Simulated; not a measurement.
Data:

```yaml
crystal:
  lattice:
    - [0.02156, 2.83795, 2.83795]
    - [2.83795, 0.02156, 2.83795]
    - [2.83795, 2.83795, 0.02156]
  atoms:
    - { symbol: Al, position: [0.00058, 0.00058, 0.00058] }
    - { symbol: As, position: [0.24942, 0.24942, 0.24942] }
```

Computed with PBE with spin-orbit coupling, rigid bands (plane waves, PAW). Condition of this run: biaxial stress in (111) of 1.2 GPa (compression positive) (the target of the relaxation). Cell: cell and atoms relaxed with PBEsol, then loaded as said.

Q: What conductivity effective mass do dilute holes have at 300 K, with σ averaged over directions?

A: 0.54 mₑ.

Q: Predict the electron conductivity mass (n e² τ/σ) at 300 K, again with σ averaged over directions.

A: 0.33 mₑ.

Q: And the band gap?

A: 1.30 eV at this level; semilocal functionals usually fall short of the measured gap.

Rigid bands, one relaxation time for all states, no polarons. Under this stress both masses differ between [111] and the plane across it, the holes' much more strongly. Geometry: cell and atoms relaxed with PBEsol.
